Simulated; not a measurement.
A computed series for NaF: response to strain

Start from NaF in the rock salt structure (space group Fm-3m, No. 225).

```xyz
2
Lattice="0.0000 2.3506 2.3506 2.3506 0.0000 2.3506 2.3506 2.3506 0.0000" Properties=species:S:1:pos:R:3 pbc="T T T"
Na     0.0000     0.0000     0.0000
F      2.3506     2.3506     2.3506
```

Cartesian axes are those of the cell as printed.

Strains are applied to the cell and any free atomic positions relax; under biaxial strain the out-of-plane vector relaxes too.

Computed with PBE (plane waves to 420 eV, PAW, no spin-orbit coupling).

Notes on the quantities. energy relative to the base: free energy F.

| biaxial strain, plane normal [001], relaxed out of plane (%) | energy relative to the base (meV/atom) |
|---|---|
| 0 | 0.0 |
| 0.5 | 0.2 |
| 1 | 0.8 |
| 1.5 | 1.7 |
| 2 | 3.0 |
| 2.5 | ? |
| 3 | 6.5 |

Question: Fit ΔE = Aε² + Bε³ (ε in %) to the rows shown and predict the withheld row.

Answer: Least squares on the printed values gives A = 0.804 and B = -0.027 meV/atom (largest residual 0.0 meV/atom); this predicts 4.6 meV/atom, and the run gives 4.6 meV/atom, in agreement.

Stability against distortions was not tested.

The program is a code for electronic structure.
